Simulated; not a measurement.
# Unnamed-code run on a (110) slab of Al (cut from a parent of space group no. 225; 12 atoms in the cell): self-consistent single point

Method of the run: PBE, PAW files (plane waves; the unnamed code).

This input was run:

Unnamed-code input:
```yaml
crystal:
  lattice:
    - [4.107188, 0.000000, 0.000000]
    - [0.000000, 5.808441, 0.000000]
    - [0.000000, 0.000000, 19.139800]
  atoms:
    - { symbol: Al, position_ang: [0.000000, 2.662200, 7.427908] }
    - { symbol: Al, position_ang: [2.053594, 1.210090, 6.000002] }
    - { symbol: Al, position_ang: [2.053594, 4.114310, 6.000002] }
    - { symbol: Al, position_ang: [0.000000, 5.566421, 7.427908] }
    - { symbol: Al, position_ang: [0.000000, 5.566421, 10.283891] }
    - { symbol: Al, position_ang: [2.053594, 4.114310, 8.855909] }
    - { symbol: Al, position_ang: [2.053594, 1.210090, 8.855909] }
    - { symbol: Al, position_ang: [0.000000, 2.662200, 10.283891] }
    - { symbol: Al, position_ang: [0.000000, 2.662200, 13.139798] }
    - { symbol: Al, position_ang: [2.053594, 1.210090, 11.711892] }
    - { symbol: Al, position_ang: [2.053594, 4.114310, 11.711892] }
    - { symbol: Al, position_ang: [0.000000, 5.566421, 13.139798] }
kpoints:
  mp_grid: { grid: [11, 8, 1] }
hamiltonian:
  xc: pbe
  pseudopotentials: { paw: { folder: ./paw }, kind: paw }
scf:
  occupations: { method: cold, width: 0.0037 Ry }
output:
  forces: true
  eigenvalues: true
  stress: true
```

Output (repeated stretches shortened):

```
WARN basis.ecutwfc = 420 eV, the default
WARN dft: RAYON_NUM_THREADS=1 ignored (pool sized by the plan → 1); use --threads N
Pseudopotentials: kind: paw
Pseudopotential: Al, paw, valence charge 3
Crystal: 12 atoms, lattice volume = 456.606 Å³
Basis set: ecut = 420 eV, 8905 PW (Γ), exchange–correlation on 60×80×256 points (8 copies of the dense FFT grid, shifted against one another)
Bands: 30, of which v1, the nominal top of the filled ones, is band 18 counted from 1 (17 counted from 0)
Symmetry: 16 space group operations
Space group: Pmmn (ITA 59), of the structure as read, at distance tolerance 7.7e-5 Å
k-points: 30 of 88
Initial density: superposition of atomic densities (neutral atoms: chi_scale 0, normalization atom)
Initial wavefunctions: pseudopotential atomic-orbital guess
Eigensolver: davidson
Functional: x = pbe(κ = 0.804, μ = 0.2195149727645171), c = pbe(β = 0.06672455060314922)
SCF iter   1: F=—  HF=-6448.942229 eV  |F-HF|=—  |Δ(HF+E_count)|=         —  Δρ=1.92e-2  dr2=1.66e1  ethr=3.10e-3  ⟨swp⟩=8.6  Hψ=5496  notcnv=0  defer=5
all-band conjugate gradients solve this SCF's bands
preconditioner: auto → LDOS
SCF iter   2: F=—  HF=-6446.964305 eV  |F-HF|=—  |Δ(HF+E_count)|=    1.98e0  S|Δr|=    0.00e0  Δρ=8.80e-3  dr2=1.77e0  ethr=3.10e-3  ⟨swp⟩=3.5  Hψ=2041  notcnv=0  defer=150
SCF iter   3: F=—  HF=-6446.915139 eV  |F-HF|=—  |Δ(HF+E_count)|=   4.92e-2  S|Δr|=    0.00e0  Δρ=3.72e-3  dr2=6.70e-1  ethr=3.10e-3  ⟨swp⟩=2.7  Hψ=1484  notcnv=0  defer=152
SCF iter   4: F=—  HF=-6446.841914 eV  |F-HF|=—  |Δ(HF+E_count)|=   7.32e-2  S|Δr|=    0.00e0  Δρ=8.81e-4  dr2=9.87e-3  ethr=1.86e-3  ⟨swp⟩=1.5  Hψ=1168  notcnv=0  defer=145
SCF iter   5: F=—  HF=-6446.841377 eV  |F-HF|=—  |Δ(HF+E_count)|=   5.37e-4  S|Δr|=    0.00e0  Δρ=2.10e-4  dr2=4.92e-4  ethr=2.74e-5  ⟨swp⟩=2.3  Hψ=1499  notcnv=0  defer=159
SCF iter   6: F=—  HF=-6446.841404 eV  |F-HF|=—  |Δ(HF+E_count)|=   2.66e-5  S|Δr|=    0.00e0  Δρ=3.84e-5  dr2=2.49e-5  ethr=1.37e-6  ⟨swp⟩=2.3  Hψ=1205  notcnv=0  defer=159
SCF iter   7: F=—  HF=-6446.841300 eV  |F-HF|=—  |Δ(HF+E_count)|=   1.04e-4  S|Δr|=    0.00e0  Δρ=8.14e-6  dr2=5.53e-7  ethr=6.91e-8  ⟨swp⟩=2.5  Hψ=1377  notcnv=0  defer=159
SCF iter   8: F=-6446.841300 eV  HF=-6446.841300 eV  |F-HF|=1.74e-8  |Δ(HF+E_count)|=   1.99e-8  S|Δr|=    0.00e0  Δρ=1.91e-6  dr2=3.38e-8  ethr=2.78e-10  ⟨swp⟩=19.0  Hψ=6656  notcnv=0
SCF 1 converged in 8 iterations: F = -6446.841300 eV  dr2 = 3.38e-8
SCF converged after 8 iterations
Stability not checked (fill_not_monotonic)
Free energy (F): -6446.841300 eV
Harris-Foulkes:  -6446.841300 eV  (|F-HF|=1.74e-8)
Internal energy: -6446.840254 eV  (E = F + TS)
E sigma→0 (E₀):  -6446.840951 eV
Entropy (-TS):   -0.001045 eV (-0.087 meV/atom)
Fermi energy:    1.344637 eV
--- Per-component energies (eV) ---
  E_band       = -98.364975
  E_kinetic    = 250.880009
  E_local      = -4575.081665  (includes V_loc(G=0)·N_el)
  E_nonlocal   = 121.036575
  E_hartree    = 2240.711559
  E_xc         = -441.300601
  E_vxc        = -335.283709  (∫ρ·V_xc dr)
  E_paw        = -5631.993789  (= ΣΔE_a)
  E_vpaw       = -41.342360  (= ΣTr[D̂ρ^β])
  E_aug_tail   = -0.000019  (compensation charges beyond the density's cutoff)
  E_ewald      = 1588.907678
  E_smearing   = -0.001045  (= −TS)
  E_closure    = -0.000000  (closes the sum)
  Σ components = -6446.841300   (vs F -6446.841300, Δ=0.00e0)
--- Forces (eV/Å), atoms counted from 1 ---
  atom   1  Al     0.00000000     0.00000000    -0.15312011
  atom   2  Al     0.00000000     0.00000000     0.36780787
  atom   3  Al     0.00000000    -0.00000000     0.36780787
  atom   4  Al     0.00000000     0.00000000    -0.15312011
  atom   5  Al     0.00000000    -0.00000000    -0.13755327
  atom   6  Al     0.00000000    -0.00000000     0.13755327
  atom   7  Al     0.00000000    -0.00000000     0.13755327
  atom   8  Al     0.00000000    -0.00000000    -0.13755327
  atom   9  Al     0.00000000    -0.00000000    -0.36780787
  atom  10  Al     0.00000000    -0.00000000     0.15312011
  atom  11  Al     0.00000000    -0.00000000     0.15312011
  atom  12  Al     0.00000000    -0.00000000    -0.36780787
  max |Σ_I F_I| component: 1.11e-16 eV/Å
--- Stress (GPa, compression-positive) ---
       -1.776097       0.000000       0.000000
        0.000000      -1.827660       0.000000
        0.000000       0.000000      -1.520528
  P = ⅓ Tr σ = -1.7081 GPa (-17.081 kbar)
  The stress holds the Pulay correction. Without it, at fixed plane waves, as pw.x and ABINIT print it: P = -1.7228 GPa
--- Band table (eV; the first three rows and the last of 30) ---
  k-point 0: bands = ["-9.1712", "-7.9067", "-5.9624", "-4.8650", "-4.8650", "-3.6395", "-3.6395", "-3.6240", "-1.7097", "-1.7097", "-1.2146", "-1.2048", "-0.0330", "0.0615", "0.6333", "0.6333", "1.1142", "1.3923", "1.8419", "2.8171", "2.8171", [...]
  k-point 1: bands = ["-9.1029", "-7.8387", "-5.8950", "-5.8611", "-4.6255", "-3.7362", "-3.5575", "-2.8385", "-2.3672", "-1.1518", "-1.1404", "-0.8197", "-0.1161", "0.0299", "0.1279", "1.1732", "1.4571", "1.5381", "1.8722", "1.9048", "2.2909", [...]
  k-point 2: bands = ["-8.8981", "-7.6352", "-6.7316", "-5.6932", "-5.4843", "-3.5725", "-3.3582", "-2.5044", "-1.2766", "-1.2719", "-0.9631", "-0.9484", "0.2186", "0.3255", "0.7128", "1.0525", "1.1990", "1.3398", "1.6499", "2.0935", "2.2326", [...]
  k-point 29: bands = ["-6.3046", "-6.3046", "-5.5461", "-5.5461", "-5.0539", "-5.0539", "-4.3454", "-4.3454", "-3.0830", "-3.0830", "-2.4267", "-2.4267", "-0.7565", "-0.7565", "-0.2045", "-0.2045", "1.8935", "1.8935", "1.9432", "1.9432", "2.4831", [...]
```

The run converged in 8 iterations.

The starting cell comes from a database of computed structures (which also holds hypothetical and non-ambient phases and stackings), without a prior relaxation at this level. The slab is cut from that crystal, and its faces are unrelaxed. Its lattice was rescaled in the plane by a random factor within 2.5 % of one.
